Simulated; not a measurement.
```
CELL_PARAMETERS angstrom
      4.19233     0.00000     0.00000
     -2.09617     3.63066     0.00000
      0.00000     0.00000    20.51906
ATOMIC_POSITIONS crystal
  Cd 0.00000 0.00000 0.00005
  S  0.00000 0.00000 0.12516
  Cd 0.66667 0.33333 0.16655
  S  0.66667 0.33333 0.29165
  Cd 0.33333 0.66667 0.33324
  S  0.33333 0.66667 0.45836
  Cd 0.00000 0.00000 0.50005
  S  0.00000 0.00000 0.62516
  Cd 0.33333 0.66667 0.66655
  S  0.33333 0.66667 0.79165
  Cd 0.66667 0.33333 0.83324
  S  0.66667 0.33333 0.95836
```

Levels used, each named beside its values: PBE (plane waves to 420 eV, PAW); HSE06 (plane waves to 420 eV, PAW). Geometries and values that name no level are of the first. No spin–orbit coupling; PBE gaps are too small against experiment. Its k-point mesh 9×9×2, Fermi–Dirac width 0.01 eV. HSE06 ran on meshes of its own (6×6×1); its edges and gaps are taken over the mesh and over extra points off it, mostly where PBE has its edges.

Which polytype is this, and how does it compare with the cubic form?

CdS 6H (hcchcc), stacking ACBABC, hexagonality 33 %, space group P6_3mc (a stacking that need not occur in nature); -0.4 meV/atom against 3C, layer spacing over a = 0.8157 (ideal 0.8165), PBE gap 1.06 eV, HSE06 gap 2.07 eV.
